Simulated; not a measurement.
Here is the system:

```xyz
2
Lattice="4.5218 0.0000 0.0000 0.0000 4.5218 0.0000 2.2609 -2.2609 3.1555" Properties=species:S:1:pos:R:3 pbc="T T T"
Ba     0.0000     0.0000     0.0000
S      2.2609     2.2609     0.0000
```

No spin polarisation.

The values are results of an electronic-structure code, PBEsol, PAW, cutoff 420 eV, no SOC, not measurements. Γ-centred 9×9×9 mesh, Fermi–Dirac width 0.05 eV.

Q: What is the computed valence-band top at Γ (three highest levels, from the VBM)?

A: 0.00, -0.04, -0.04 eV.

Q: Estimate the pressure (mean of the normal stresses, compression positive).

A: -0.72 GPa.

Q: Estimate the band gap.

A: 2.03 eV.

Q: What smallest direct gap does the calculation give?

A: 2.14 eV.

The cells carry an imposed strain or load. No phonon test of stability was made. The cell was made from BaS in the rock salt structure (space group Fm-3m, No. 225) by this change: biaxial strain +1.00 %, plane normal [001], relaxed out of plane.
